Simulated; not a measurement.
```xyz
16
Lattice="5.8183 0.0000 0.0003 0.0000 5.8203 0.0000 0.0006 0.0000 11.6669" Properties=species:S:1:pos:R:3 pbc="T T T"
Zn    -0.0114     0.0933     0.0018
Zn     2.7897     2.8943     5.8342
Zn     0.1199     2.8943     2.9161
Zn     2.9210     0.0933     8.7485
Sn     0.0237    -0.0249     5.8326
Sn     2.9278     2.8622     0.0010
Sn     2.8859    -0.0249     2.9177
Sn    -0.0183     2.8622     8.7494
P      1.5502     1.4395     7.2939
As     4.5380     4.3512     1.4608
P      4.3642     1.3234    10.2088
P      1.4548     4.2517     4.3752
P      1.3594     1.4395     1.4565
As     4.1898     4.3512     7.2899
As     4.3639     1.6154     4.3753
As     1.4551     4.4997    10.2086
```

The numbers are results of PBE (plane waves to 420 eV, PAW), not measurements. Spin–orbit coupling is left out. Its k-point mesh 4×4×2, Fermi–Dirac width 0.01 eV.

**Question.** Give the composition and order of this alloy cell, and its volume, bond lengths and gap.

**Answer.** A 16-atom cell of ZnSn(P,As)2 started in the chalcopyrite structure, site fractions P 0.500, As 0.500, short-range order -0.33 among the nearest mixed sites of the first mixed sublattice (0 is random, a negative value favours unlike neighbours), space group P2 at the end.
```
Item                                                                                            Result
---------------------------------------------------------  -------------------------------------------
volume per atom                                                                               24.69 Å³
As–Zn bonds (within 1.22 times the sum of covalent radii)  2.495 Å on average, from 2.486 to 2.506 (8)
P–Zn bonds (within 1.22 times the sum of covalent radii)   2.402 Å on average, from 2.393 to 2.410 (8)
As–Sn bonds (within 1.22 times the sum of covalent radii)  2.639 Å on average, from 2.634 to 2.646 (8)
P–Sn bonds (within 1.22 times the sum of covalent radii)   2.565 Å on average, from 2.560 to 2.571 (8)
PBE gap over the mesh and listed points off it                                                 0.18 eV
```
